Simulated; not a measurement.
**SnSe (Cmcm, No. 63, 4 atoms in the cell; start mp-2168; another space group than a measured phase of this formula)**

All values below come from PBEsol (plane waves, PAW).

Numerical settings: plane-wave cutoff 500 eV, 10×10×10 k mesh, gaussian smearing 0.02 eV, scalar-relativistic PAW data made under PBE.

Cell (relaxed at this level):

```cif
data_Se2Sn2
_chemical_formula_sum 'Sn2 Se2'
_space_group_name_H-M_alt 'P 1'
_space_group_IT_number 1
_cell_length_a 6.13785
_cell_length_b 6.13785
_cell_length_c 4.20316
_cell_angle_alpha 90.000
_cell_angle_beta 90.000
_cell_angle_gamma 139.853
loop_
_space_group_symop_operation_xyz
  'x, y, z'
loop_
_atom_site_label
_atom_site_type_symbol
_atom_site_fract_x
_atom_site_fract_y
_atom_site_fract_z
_atom_site_occupancy
Sn1 Sn 0.12302 0.87698 0.25000 1
Sn2 Sn 0.87698 0.12302 0.75000 1
Se1 Se 0.35890 0.64110 0.25000 1
Se2 Se 0.64110 0.35890 0.75000 1
```

```
Quantity                        Value
--------  ---------------------------
band gap  0.18 eV (on the SCF k mesh)
```

Note: the relaxation could not lower the start's symmetry, so the cell can be a saddle point above a distorted one.

Spin–orbit coupling is not included.

Static lattice: no zero-point or thermal effects.

Cost on a shared machine: very roughly 3 core-minutes.

A start named mp-… is a Materials Project structure, which need not be a measured phase.
